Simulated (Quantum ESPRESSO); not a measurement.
Input and output of a self-consistent single point for RuO2 (P4_2/mnm, 6 atoms in the cell) (Quantum ESPRESSO)

Method: PBE, GBRV 1.5 ultrasoft (PBE) pseudopotentials (plane waves; Quantum ESPRESSO).

This input was run:

```fortran
&CONTROL
  calculation = 'scf'
  prefix = 'run'
  outdir = './tmp/'
  pseudo_dir = './'
  tprnfor = .true.
  tstress = .true.
/
&SYSTEM
  ibrav = 0
  nat = 6
  ntyp = 2
  ecutwfc = 40
  ecutrho = 320
  occupations = 'smearing'
  smearing = 'gauss'
  degauss = 0.0073499
/
&ELECTRONS
  conv_thr = 1.0d-10
  mixing_beta = 0.3
/
ATOMIC_SPECIES
Ru   101.0700  ru_pbe_v1.2.uspp.F.UPF
O     15.9990  o_pbe_v1.2.uspp.F.UPF
ATOMIC_POSITIONS {alat}
Ru    0.5000000000    0.5000000000    0.3470541046
Ru    0.0000000000    0.0000000000    0.0000000000
O     0.8054400000    0.1945600000    0.3470541046
O     0.1945600000    0.8054400000    0.3470541046
O     0.3054400000    0.3054400000    0.0000000000
O     0.6945600000    0.6945600000    0.0000000000
K_POINTS {automatic}
6 6 9  0 0 0
CELL_PARAMETERS {angstrom}
   4.4327440000     0.0000000000     0.0000000000
   0.0000000000     4.4327440000     0.0000000000
   0.0000000000     0.0000000000     3.0768040000
```

Output, abridged:

```
     Message from routine setup:
     using ibrav=0 with symmetry is DISCOURAGED, use correct ibrav instead
     G-vector sticks info
     --------------------
     sticks:   dense  smooth     PW     G-vecs:    dense   smooth      PW
     Sum        1781     885    277                39461    13995    2425

     bravais-lattice index     =            0
     lattice parameter (alat)  =       8.3767  a.u.
     unit-cell volume          =     407.9827 (a.u.)^3
     number of atoms/cell      =            6
     number of atomic types    =            2
     number of electrons       =        56.00
     number of Kohn-Sham states=           34
     kinetic-energy cutoff     =      40.0000  Ry
     charge density cutoff     =     320.0000  Ry
     scf convergence threshold =      1.0E-10
     mixing beta               =       0.3000
     number of iterations used =            8  plain     mixing
     Exchange-correlation= SLA  PW   PBE  PBE
                           (   1   4   3   4   0   0   0)

     crystal axes: (cart. coord. in units of alat)
               a(1) = (   1.000000   0.000000   0.000000 )
               a(2) = (   0.000000   1.000000   0.000000 )
               a(3) = (   0.000000   0.000000   0.694108 )

     reciprocal axes: (cart. coord. in units 2 pi/alat)
               b(1) = (  1.000000  0.000000  0.000000 )
               b(2) = (  0.000000  1.000000  0.000000 )
               b(3) = (  0.000000  0.000000  1.440698 )

     ./ru_pbe_v1.2.uspp.F.UPF
     Pseudo is Ultrasoft + core correction, Zval = 16.0
     Using radial grid of  967 points,  6 beta functions with:
     Q(r) pseudized with  8 coefficients,  rinner =    1.300   1.300   1.300
                                                       1.300   1.300

     ./o_pbe_v1.2.uspp.F.UPF
     Pseudo is Ultrasoft + core correction, Zval =  6.0
     Using radial grid of  737 points,  5 beta functions with:
     Q(r) pseudized with  8 coefficients,  rinner =    0.900   0.900   0.900
                                                       0.900   0.900

     atomic species   valence    mass     pseudopotential
     Ru               16.00   101.07000     Ru( 1.00)
     O                 6.00    15.99900     O ( 1.00)

     16 Sym. Ops., with inversion, found ( 8 have fractional translation)

   Cartesian axes

     site n.     atom                  positions (alat units)
         1        Ru     tau(   1) = (   0.5000000   0.5000000   0.3470541  )
         2        Ru     tau(   2) = (   0.0000000   0.0000000   0.0000000  )
         3        O      tau(   3) = (   0.8054400   0.1945600   0.3470541  )
         4        O      tau(   4) = (   0.1945600   0.8054400   0.3470541  )
         5        O      tau(   5) = (   0.3054400   0.3054400   0.0000000  )
         6        O      tau(   6) = (   0.6945600   0.6945600   0.0000000  )

     number of k points=    50  Gaussian smearing, width (Ry)=  0.0073
                       cart. coord. in units 2pi/alat
        k(    1) = (   0.0000000   0.0000000   0.0000000), wk =   0.0061728
        k(    2) = (   0.0000000   0.0000000   0.1600775), wk =   0.0123457
        k(    3) = (   0.0000000   0.0000000   0.3201550), wk =   0.0123457
   [... 47 lines left out ...]

     Dense  grid:    39461 G-vectors     FFT dimensions: (  48,  48,  36)

     Smooth grid:    13995 G-vectors     FFT dimensions: (  36,  36,  24)

     Initial potential from superposition of free atoms

     starting charge      54.0000, renormalised to      56.0000

     negative rho (up, down):  1.543E-01 0.000E+00

     Self-consistent Calculation

     iteration #  1     ecut=    40.00 Ry     beta= 0.30
     Davidson diagonalization with overlap
     ethr =  1.00E-02,  avg # of iterations =  2.0

     negative rho (up, down):  1.550E-01 0.000E+00

     total energy              =    -516.93496445 Ry
     estimated scf accuracy    <       3.15933261 Ry

     iteration #  2     ecut=    40.00 Ry     beta= 0.30
     Davidson diagonalization with overlap
     ethr =  5.64E-03,  avg # of iterations =  2.0

     negative rho (up, down):  1.558E-01 0.000E+00

     total energy              =    -517.54816680 Ry
     estimated scf accuracy    <       0.22338614 Ry

     iteration #  3     ecut=    40.00 Ry     beta= 0.30
     Davidson diagonalization with overlap
     ethr =  3.99E-04,  avg # of iterations =  2.2

     negative rho (up, down):  1.574E-01 0.000E+00

     total energy              =    -517.56577489 Ry
     estimated scf accuracy    <       0.03766131 Ry

   [... 8 blocks of this kind left out ...]

     iteration # 12     ecut=    40.00 Ry     beta= 0.30
     Davidson diagonalization with overlap
     ethr =  1.13E-11,  avg # of iterations =  2.1

     negative rho (up, down):  1.582E-01 0.000E+00

     total energy              =    -517.57265516 Ry
     estimated scf accuracy    <          7.9E-10 Ry

     iteration # 13     ecut=    40.00 Ry     beta= 0.30
     Davidson diagonalization with overlap
     ethr =  1.41E-12,  avg # of iterations =  2.3

     negative rho (up, down):  1.582E-01 0.000E+00

     End of self-consistent calculation

          k = 0.0000 0.0000 0.0000 (  1751 PWs)   bands (ev):

   -59.6615 -59.6530 -29.9571 -29.9571 -29.5096 -29.5077 -29.5077 -29.4783
    -6.6214  -5.5338  -4.4462  -4.4462   5.0618   5.2314   6.2922   6.7806
     6.7806   9.4560   9.5047   9.5047  10.9770  11.4321  11.4321  11.9775
    12.2807  12.4201  12.4965  12.4965  12.9895  15.6606  15.7731  18.6758
    18.6758  20.1437

          k = 0.0000 0.0000 0.1601 (  1739 PWs)   bands (ev):

   -59.6597 -59.6518 -29.9549 -29.9549 -29.5335 -29.5042 -29.5040 -29.5040
    -6.5049  -5.4681  -4.5188  -4.5188   5.1907   5.4050   6.4257   6.8278
     6.8278   9.0713   9.6400   9.6400  10.3567  10.9147  10.9147  11.8029
    12.4453  12.7200  13.0095  13.0095  13.0395  15.6536  15.9245  18.3989
    18.3989  20.0048

   [... 48 blocks of this kind left out ...]

     the Fermi energy is    13.8963 ev

!    total energy              =    -517.57265518 Ry
     estimated scf accuracy    <          1.5E-11 Ry
     smearing contrib. (-TS)   =      -0.00150151 Ry
     internal energy E=F+TS    =    -517.57115368 Ry

     The total energy is F=E-TS. E is the sum of the following terms:
     one-electron contribution =    -157.79813127 Ry
     hartree contribution      =     112.63133244 Ry
     xc contribution           =     -80.96815108 Ry
     ewald contribution        =    -391.43620376 Ry

     convergence has been achieved in  13 iterations

     negative rho (up, down):  1.582E-01 0.000E+00

     Forces acting on atoms (cartesian axes, Ry/au):

     atom    1 type  1   force =     0.00000000    0.00000000    0.00000000
     atom    2 type  1   force =     0.00000000    0.00000000    0.00000000
     atom    3 type  2   force =     0.00087671   -0.00087671    0.00000000
     atom    4 type  2   force =    -0.00087671    0.00087671    0.00000000
     atom    5 type  2   force =     0.00087671    0.00087671    0.00000000
     atom    6 type  2   force =    -0.00087671   -0.00087671    0.00000000

     Total force =     0.002480     Total SCF correction =     0.000003

     negative rho (up, down):  1.582E-01 0.000E+00
          total   stress  (Ry/bohr**3)                   (kbar)     P=      162.21
   0.00106225   0.00000000   0.00000000          156.26        0.00        0.00
   0.00000000   0.00106225   0.00000000            0.00      156.26        0.00
   0.00000000   0.00000000   0.00118360            0.00        0.00      174.11

   JOB DONE.
```

The run converged in 13 iterations.

The starting cell comes from a database of computed structures (which also holds hypothetical and non-ambient phases and stackings), without a prior relaxation at this level. Its lattice was rescaled by a random factor within 2.5 % of one. Spin polarisation is off. With a pressure of about 16 GPa the cell is away from its equilibrium volume at this level.

Cost on one core of a shared machine: roughly 70 s.
